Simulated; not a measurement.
An H-capped BN nanowire along [111], 14 atoms a period besides the caps, relaxed period 6.404 Å, atoms relaxed at each strain.

```csv
strain,energy (meV a period),axial force (nN)
-0.015,+38.1,-1.26
+0.015,+33.4,+1.11
```

These are PBE (plane waves to 420 eV, PAW) values and carry that method's errors. Mesh 1×1×6. No spin polarisation. Isolated but for its images some 11 Å away. An idealised model, cut from the bulk lattice. Symmetry and one short period hold its shape; lower forms weren't sought. Buckling under compression is shut out by symmetry and the short period. Energies are free energies at a Fermi–Dirac width of 0.02 eV, from the unstrained cell.

Largest distance between nuclei across the axis 5.1 Å.

Q: Work out the axial stiffness dF/dε in two ways, and what it means for a modulus.

A: From the forces: (+1.11 − (-1.26))/0.030 = 79.0 nN. From the energies: (E₊ + E₋)/(ε² c) = 0.0715 eV/(0.015² × 6.404 Å) = 49.62 eV/Å = 79.5 nN. The two agree to within 1 %. A modulus needs an area, which is a convention at this size: a disc as wide as the nuclei (5.1 Å) gives 387 GPa, one 2.5 Å wider 174 GPa.
